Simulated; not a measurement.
# MgSe: tensor shear ε_xz = +2.88 %

The parent structure is MgSe in the rock salt structure (space group Fm-3m, No. 225; a = 5.472 Å). Axes: x, y, z lie along the cube axes.

The change: a pure shear with ε_xz = ε_zx = 0.0288; the atoms relax in the strained cell.

Computed with r2SCAN (PAW, no spin-orbit coupling). Settings: 10×10×10 k-points, 0.05 eV Fermi–Dirac smearing.

The volume per atom is nearly the same (20.48 Å³ against 20.47 Å³) and the space group changes from Fm-3m (No. 225) to Immm (No. 71). The shortest interatomic distance remains 2.736 Å and the energy rises by 10 meV/atom. The band gap decreases by 0.40 eV to 2.08 eV and the gap character comes out as indirect, Γ → X. The smallest direct gap shrinks by 0.35 eV (3.44 eV → 3.09 eV) and the valence-band top at Γ (three highest levels, from the VBM) becomes 0.00, -0.31, -0.57 eV (base: 0.00, 0.00, 0.00 eV). The stress (xx, yy, zz, yz, xz, xy; compression positive) comes out as (0.15, -0.11, 0.15, 0.00, -2.81, 0.00) GPa.

Cost of the whole job for the changed cell (relaxation, final SCF and bands): around 50 core-seconds (rough).

Gaps are Kohn–Sham eigenvalue differences; semilocal functionals usually give less than the measured gap. No phonon test of stability was made. k-point labels follow each cell's own Brillouin zone.
